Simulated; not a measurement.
A calculation on PbS (Cmcm, No. 63, 4 atoms in the cell; start mp-1018115; high-pressure phase) returned equilibrium volume per atom 27.52 Å³/atom, formation enthalpy -0.510 eV/atom.

Which level of theory produced these numbers?
A. PBEsol
B. r²SCAN+rVV10
C. PBE
D. PBE-D4

C, PBE

The others give: PBEsol 25.14 Å³/atom, -0.511 eV/atom; r²SCAN+rVV10 25.80 Å³/atom, -0.651 eV/atom; PBE-D4 25.54 Å³/atom, -0.570 eV/atom.

Unless a cell is named, each level is at its own relaxed cell (PBE 27.52, PBE-D4 25.54, PBEsol 25.14, r²SCAN+rVV10 25.80 Å³/atom).

Caveats: a distance lies near a switch of the dispersion term, which can move the cell (PBE-D4); the relaxation could not lower the start's symmetry, so the cell can be a saddle point above a distorted one (PBEsol, r²SCAN+rVV10, PBE-D4, PBE). The program's density-functional and Hartree–Fock values are scalar-relativistic unless marked +SOC, with PAW data made under PBE.

A start named mp-… is a Materials Project structure, which need not be a measured phase.
